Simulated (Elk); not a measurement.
# Short convergence ladders for K (Im-3m, 1 atom in the cell)

```
K
1.0
   -2.65320     2.65320     2.65320
    2.65320    -2.65320     2.65320
    2.65320     2.65320    -2.65320
K
1
Direct
  0.00000   0.00000   0.00000
```

Base method: PBE, all-electron FP-LAPW, Elk's shipped species files, APW+lo basis with extra local orbitals (Elk).

Base settings: xctype = 20; rgkmax = 8; swidth = 0.00367493 Ha; ngridk = 4 4 4; gmaxvr = 16 1/bohr; nxlo = 2; lorbcnd = true; lmaxi = 2; maxscl = 100.

**The k-point mesh at a smearing width of 0.3 eV**

In this ladder: swidth = 0.0110248 Ha.

Only quantities that move along the ladder and can be compared are tabulated.

| ngridk | free energy less the last step's (meV/atom) |
|---|---|
| 3 3 3 | -46.32 |
| 4 4 4 | 9.82 |
| 5 5 5 | -2.20 |
| 6 6 6 | 0.63 |
| 8 8 8 | 0.09 |
| 10 10 10 | -0.01 |
| 12 12 12 | -0.01 |
| 14 14 14 | -0.05 |
| 17 17 17 | 0.00 |

Coarsest ngridk that holds the free energy within 1 meV/atom of the last step, with all finer ones: 6 6 6; the step before is off by 2.2 meV/atom.

**The width of Gaussian smearing**

In this ladder: ngridk = 7 7 7; stype = 0.

Narrow widths need finer meshes than wide ones, so the last steps can hold mesh noise.

Only quantities that move along the ladder and can be compared are tabulated; pressure and forces are left out, as mesh noise rules them at narrow widths.

```csv
swidth,total energy (no entropy term) less the last step's (meV/atom)
0.0367493 Ha,192.03
0.0183747 Ha,45.69
0.0110248 Ha,13.87
0.00734986 Ha,6.27
0.00367493 Ha,0.80
0.00183747 Ha,0.00
```

Widest swidth that holds the total energy (no entropy term) within 2 meV/atom of the last step, with all finer ones: 0.00367493 Ha; the step before is off by 6.3 meV/atom.

**The SCF threshold**

Moved along: epsengy.

The mesh stays at the base's, so the ladder's end is converged at best in this setting alone.

Only quantities that move along the ladder and can be compared are tabulated.

| epspot | free energy less the last step's (meV/atom) |
|---|---|
| 3.7e-05 Ha | -1.07 |
| 3.7e-06 Ha | 0.03 |
| 3.7e-07 Ha | 0.00 |
| 3.7e-08 Ha | 0.00 |
| 3.7e-09 Ha | 0.00 |

Coarsest epspot that holds the free energy within 0.5 meV/atom of the last step, with all finer ones: 3.7e-06 Ha; the step before is off by 1.1 meV/atom.

On the base run: the starting cell has typed, rounded lattice constants, without a prior relaxation at this level. Its lattice was rescaled by up to half a per cent. Values depend on the basis (sphere radii, cutoffs, local orbitals), which need not be converged. Without a gap this mesh is coarse (it stands for a supercell whose shortest vector is 18 Å).

Left out of this page: 2 runs of the series outside the window shown, repeating another row's setting, or not comparable; 5 runs of the series failed or unconverged.
